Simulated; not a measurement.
```yaml
crystal:
  lattice:
    - [4.39963, 0.00000, 0.00000]
    - [0.00000, 4.39963, 0.00000]
    - [0.00000, 0.00000, 18.59719]
  atoms:
    - { symbol: Ga, position: [0.00000, 0.00000, 0.99891] }
    - { symbol: Sb, position: [0.50000, 0.00000, 0.08201] }
    - { symbol: Ga, position: [0.50000, 0.50000, 0.16518] }
    - { symbol: Sb, position: [0.00000, 0.50000, 0.24852] }
    - { symbol: Ga, position: [0.00000, 0.00000, 0.33191] }
    - { symbol: Sb, position: [0.50000, 0.00000, 0.41517] }
    - { symbol: Ga, position: [0.50000, 0.50000, 0.49866] }
    - { symbol: Sb, position: [0.00000, 0.50000, 0.58188] }
    - { symbol: Ga, position: [0.00000, 0.00000, 0.66550] }
    - { symbol: Sb, position: [0.50000, 0.00000, 0.74802] }
    - { symbol: In, position: [0.50000, 0.50000, 0.84352] }
    - { symbol: As, position: [0.00000, 0.50000, 0.92687] }
```

Calculation: PBE (plane waves to 420 eV, PAW). Spin–orbit coupling is left out; with elements this heavy it can move edges by tenths of an eV. Its k-point mesh 7×7×2, Fermi–Dirac width 0.01 eV.

**Question.** This cell holds two materials in layers. Name them, and give its gap.

**Answer.** A (001) superlattice of 5 double layers of GaSb and 1 of InAs (both in the zinc blende type), in-plane lattice that of GaSb; the cell holds Ga5Sb5In1As1; its two interfaces are unlike, and offsets are their mean.
The strain of bulk InAs held on this lattice, in plane and along the normal is +0.57 %, then -0.71 %. The PBE gap of the superlattice over the mesh and listed points off it comes out as 0.07 eV. The highest valence state found lies at the first mesh point off Γ and the lowest conduction state at Γ, so a finer mesh could narrow or close this gap. At Γ the lowest empty state is mostly of Sb, like the valence states, while a state richer in Ga lies filled below the topmost ones. This points to an inverted band order, a known failing of PBE in such narrow-gap semiconductors, so the value is a splitting between valence-like states and no guide to the real gap.
